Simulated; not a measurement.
# ZrSiO₄ (I4₁/amd, No. 141)

These are PBE (plane waves, PAW) values and carry that method's errors.

Run with plane-wave cutoff 500 eV, 10×10×10 k mesh, Fermi–Dirac smearing 0.05 eV, scalar-relativistic PAW data made under PBE.

Cell: relaxed at this level.

```yaml
volume_per_atom: 11.19 Å³/atom
lattice_parameter_a: 6.678 Å
c axis length: 6.024 Å
band_gap: 4.59 eV (on the SCF k mesh)
```

Measured, for comparison: band gap 6 eV (temperature not stated, no zero-point or thermal correction, experimental value as cited; as tabulated in Pruneda and Artacho (2005), arXiv:cond-mat/0410737).

Spin–orbit coupling is not included.

The computed numbers hold no vibrational or temperature effects.

It cost very roughly 10 core-minutes of CPU time.
